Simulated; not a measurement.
The reference is SnTe in the rock salt structure (space group Fm-3m, No. 225; a = 6.371 Å). Axes: x, y, z lie along the cube axes.

Calculations: plane-wave PAW DFT at the r2SCAN level (unnamed code 500 eV), no spin-orbit coupling, earlier PAW set.

Strains are applied to the cell and any free atomic positions relax; under biaxial strain the out-of-plane vector relaxes too.

One change was made to it. Results:

The band gap goes up by 0.02 eV (0.13 eV → 0.15 eV); the energy grows by 0.9 meV/atom; the pressure (mean of the normal stresses, compression positive) goes from zero to -0.37 GPa.

Question: Which change produced these results?
A. uniaxial strain ε_yy = −2.98 %
B. uniaxial strain ε_zz = +0.88 %
C. uniaxial strain ε_yy = +3.70 %
D. isotropic strain +5.85 %
E. biaxial strain −2.20 %, plane normal [001], relaxed out of plane

Answer: B, uniaxial strain ε_zz = +0.88 %. For comparison, the energy relative to the base in the other runs: biaxial strain −2.20 %, plane normal [001], relaxed out of plane gives +14 meV/atom; uniaxial strain ε_yy = −2.98 % gives +13 meV/atom; isotropic strain +5.85 % gives +113 meV/atom; uniaxial strain ε_yy = +3.70 % gives +15 meV/atom.

Spin-orbit coupling, left out here, strongly changes the band edges of SnTe at L, where the real material has an inverted gap, so the size of the gap and even the sign of its change with strain can differ from those given. Whether these cells are dynamically stable was not tested. The final runs are not spin-polarised. Gaps under 0.05 eV, about the width of the smearing, are given as zero. SnTe is a narrow-gap semiconductor in reality too.
